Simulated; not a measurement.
**InCuS2, response to strain**

Consider InCuS$_{2}$ in the chalcopyrite structure (space group I-42d, No. 122; a = 5.5220 Å, c = 11.1303 Å). Axes: x, y, z lie along a, b, c of the conventional cell.

Strains are applied to the cell and any free atomic positions relax; under stress the whole cell relaxes.

Calculations: r2SCAN (PAW; 500 eV plane waves; scalar-relativistic without spin-orbit coupling).

Notes on the quantities. energy relative to the base: free energy F.

```tsv
change	band gap	energy relative to the base	shortest interatomic distance
base	0.36 eV	0 meV/atom	2.311 Å
isotropic strain −4.40 %	0.79 eV	+101 meV/atom	2.193 Å
tensor shear ε_yz = −3.24 %	(withheld)	(withheld)	(withheld)
uniaxial stress, 5 GPa tension along z	0.16 eV	+28 meV/atom	2.340 Å
```

Problem. What belongs in the blanks?

Solution. 
- tensor shear ε_yz = −3.24 %, band gap: 0.26 eV
- tensor shear ε_yz = −3.24 %, energy relative to the base: +11 meV/atom
- tensor shear ε_yz = −3.24 %, shortest interatomic distance: 2.307 Å

Beyond what the load breaks, stability against distortions was not tested. The final runs are not spin-polarised. A zero or small gap of InCuS2 under tensor shear ε_yz = −3.24 % and InCuS2 under uniaxial stress, 5 GPa tension along z can be the functional's error rather than a property of the material.
